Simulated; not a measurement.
**W, response to strain**

Base system: W in the bcc (W type) structure (space group Im-3m, No. 229; a = 3.135 Å; relaxed with 0.1 eV smearing). Axes: x, y, z lie along the cube axes.

Strains are applied to the cell and any free atomic positions relax; under biaxial strain the out-of-plane vector relaxes too.

Level of theory: LDA/PAW, no spin-orbit coupling.

Candidates:
(a) biaxial strain −2.00 %, plane normal [001], relaxed out of plane
(b) biaxial strain +2.00 %, plane normal [001], relaxed out of plane
(c) biaxial strain −1.00 %, plane normal [001], relaxed out of plane
(d) biaxial strain +1.50 %, plane normal [001], relaxed out of plane
(e) biaxial strain −2.50 %, plane normal [001], relaxed out of plane

Problem. Order them by out-of-plane strain, lowest first.

Solution. (b) biaxial strain +2.00 %, plane normal [001], relaxed out of plane (-1.49 %), (d) biaxial strain +1.50 %, plane normal [001], relaxed out of plane (-1.13 %), (c) biaxial strain −1.00 %, plane normal [001], relaxed out of plane (+0.81 %), (a) biaxial strain −2.00 %, plane normal [001], relaxed out of plane (+1.69 %), (e) biaxial strain −2.50 %, plane normal [001], relaxed out of plane (+2.16 %)

Whether these cells are dynamically stable was not tested. All final runs are without spin polarisation.
